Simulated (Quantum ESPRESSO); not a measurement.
A self-consistent single point of FeSb (P6_3/mmc, 4 atoms in the cell) with Quantum ESPRESSO.

Computed with LDA (PZ), PSlibrary PAW (LDA) pseudopotentials (plane waves; Quantum ESPRESSO 7.5).

The change in words: lattice scaled by 0.98. Reference geometry:
```yaml
crystal:
  lattice:
    - [4.01481, 0.00000, 0.00000]
    - [-2.00740, 3.47693, 0.00000]
    - [0.00000, 0.00000, 5.01976]
  atoms:
    - { symbol: Fe, position: [0.00000, 0.00000, 0.00000], spin: 4.0 }
    - { symbol: Fe, position: [0.00000, 0.00000, 0.50000], spin: 4.0 }
    - { symbol: Sb, position: [0.66667, 0.33333, 0.25000] }
    - { symbol: Sb, position: [0.33333, 0.66667, 0.75000] }
```
(The spins are starting values, not results.)

Reference input (self-consistent single point, DFT, LDA (PZ), plane waves, PSlibrary PAW (LDA) pseudopotentials): ecutwfc = 55 Ry; ecutrho = 330 Ry; occupations = smearing; smearing = gaussian; degauss = 0.0099958 Ry; nspin = 2; potentials = {Fe: Fe.pz-n-kjpaw_psl.1.0.0.UPF, Sb: Sb.pz-n-kjpaw_psl.1.0.0.UPF}; K_POINTS = automatic 6 6 4 0 0 0; conv_thr = 1e-11 Ry; mixing_beta = 0.3. This run's input differs from it in these lines:

```diff
@@ -10,3 +10,3 @@
    ibrav = 0
-   celldm(1) = 7.5868908500
+   celldm(1) = 7.4351527200
    nat = 4
@@ -31,3 +31,3 @@
   -0.5000000000     0.8660254038     0.0000000000
-   0.0000000000     0.0000000000     1.2503108057
+   0.0000000000     0.0000000000     1.2503109092
 ATOMIC_POSITIONS crystal
```

Output (repeated stretches shortened):

```
     Self-consistent Calculation

     iteration #  1     ecut=    55.00 Ry     beta= 0.30

     total energy              =    -947.63042518 Ry
     estimated scf accuracy    <       0.34693087 Ry

     total magnetization       =     3.55 Bohr mag/cell
     absolute magnetization    =     3.97 Bohr mag/cell

     iteration #  2     ecut=    55.00 Ry     beta= 0.30

     total energy              =    -947.72699954 Ry
     estimated scf accuracy    <       0.39870489 Ry

     total magnetization       =     3.74 Bohr mag/cell
     absolute magnetization    =     4.22 Bohr mag/cell

     iteration #  3     ecut=    55.00 Ry     beta= 0.30

   [... lines left out ...]

     iteration # 21     ecut=    55.00 Ry     beta= 0.30

     total energy              =    -947.79793296 Ry
     estimated scf accuracy    <          2.8E-10 Ry

     total magnetization       =     1.70 Bohr mag/cell
     absolute magnetization    =     2.03 Bohr mag/cell

     iteration # 22     ecut=    55.00 Ry     beta= 0.30

     Magnetic moment per site  (integrated on atomic sphere of radius R)
     atom   1 (R=0.258)  charge=  6.5877  magn=  0.9130
     atom   2 (R=0.258)  charge=  6.5877  magn=  0.9130
     atom   3 (R=0.271)  charge=  2.1486  magn= -0.0371
     atom   4 (R=0.271)  charge=  2.1486  magn= -0.0371
     End of self-consistent calculation

     the Fermi energy is    10.9434 ev

!    total energy              =    -947.79793296 Ry
     estimated scf accuracy    <          9.6E-12 Ry
     smearing contrib. (-TS)   =      -0.00203219 Ry
     internal energy E=F+TS    =    -947.79590077 Ry

     total magnetization       =     1.70 Bohr mag/cell
     absolute magnetization    =     2.03 Bohr mag/cell

     convergence has been achieved in  22 iterations

     Forces acting on atoms (cartesian axes, Ry/au):

     atom    1 type  1   force =     0.00000000   -0.00000000    0.00000000
   [... zero for the other atoms too ...]

     Total force =     0.000000     Total SCF correction =     0.000000

          total   stress  (Ry/bohr**3)                   (kbar)     P=      -30.83
  -0.00024365  -0.00000000  -0.00000000          -35.84       -0.00       -0.00
  -0.00000000  -0.00024365  -0.00000000           -0.00      -35.84       -0.00
  -0.00000000  -0.00000000  -0.00014152           -0.00       -0.00      -20.82

   JOB DONE.
```

The run converged in 22 iterations. Against the reference run the free energy goes down by 43.5 meV/atom, the pressure goes from -9.75 to -3.08 GPa and the size of the net moment goes from 0.58 to 0.42 μB/atom.

The starting cell comes from a database of computed structures (which also holds hypothetical and non-ambient phases and stackings), without a prior relaxation at this level. For this run, on top of that: lattice scaled by 0.98. Both runs are ferromagnetic (parallel Fe moments); antiferromagnetic order, which is the kind known for NiAs-type FeSb, was not tried. The moments shrank to a small part of their start, a low-spin state that need not be the lowest. With a pressure of about -3 GPa the cell is away from its equilibrium volume at this level.

Cost on one core of a shared machine: roughly 2 min.
